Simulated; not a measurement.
The parent structure is Al2Au (space group Fm-3m, No. 225; a = 6.061 Å; relaxed with 0.1 eV smearing). Axes: x, y, z lie along the cube axes.

All numbers come from PBE, no spin-orbit coupling.

For the base:

| Quantity | Value |
|---|---|
| Pressure | 0.0 GPa |

Now apply this change: tensile biaxial strain of 1.00 % in the plane normal to [001], as in epitaxy on a mismatched substrate; the out-of-plane cell vector and the atoms relax.

Task: How does this affect the pressure and ratio −ε⊥/ε∥?

Result: The pressure (mean of the normal stresses, compression positive) goes from zero to -0.8 GPa; the ratio −ε⊥/ε∥ amounts to 1.20.

No phonon test of stability was made.
